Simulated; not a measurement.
**Carrier properties of GaP under load (space group Imm2)**

Input:

```
GaP
1.0
    0.01920     2.74428     2.70982
    2.74428     0.01920     2.70982
    2.76348     2.76348     0.00000
Ga P
1 1
Direct
  0.00091   0.00091   0.99909
  0.24909   0.24909   0.25091
```

Method: r2SCAN with spin-orbit coupling, rigid bands (plane waves, PAW). Condition of this run: uniaxial stress along [110] of -2 GPa (compression positive) (the target of the relaxation). Cell: cell and atoms relaxed with r2SCAN, then loaded as said.

```json
{
  "band_gap": "1.70 eV",
  "electron conductivity mass (300 K, dilute)": "0.25 (x), 0.25 (y), 1.64 (z) mₑ",
  "hole conductivity mass (300 K, dilute)": "0.46 (x), 0.46 (y), 0.43 (z) mₑ",
  "effective density of states N_c (300 K)": "1.5e19 cm⁻³",
  "effective density of states N_v (300 K)": "1.1e19 cm⁻³",
  "density_of_states_mass_electrons": "0.72 mₑ",
  "density_of_states_mass_holes": "0.58 mₑ",
  "Seebeck coefficient, n-type 1e19 cm⁻³, 300 K": "-263 μV/K",
  "Seebeck coefficient, p-type 1e19 cm⁻³, 300 K": "294 μV/K",
  "best p-type power factor at 300 K for τ = 10 fs (best axis; densities from 1e16 to 1e21 cm⁻³ tried, whether or not they can be reached)": "13.2 μW/(cm·K²) at 3e20 cm⁻³"
}
```

Rigid bands; masses and Seebeck coefficients take one relaxation time τ for all states and one kind of carrier; polarons and phonon drag are left out. The masses are given along the Cartesian axes x, y and z. Under this load the in-plane principal axes are [110] and [1-10], so equal values along x and y don't mean isotropy in the plane: electrons are lighter along [110] than along [1-10], and holes are heavier.
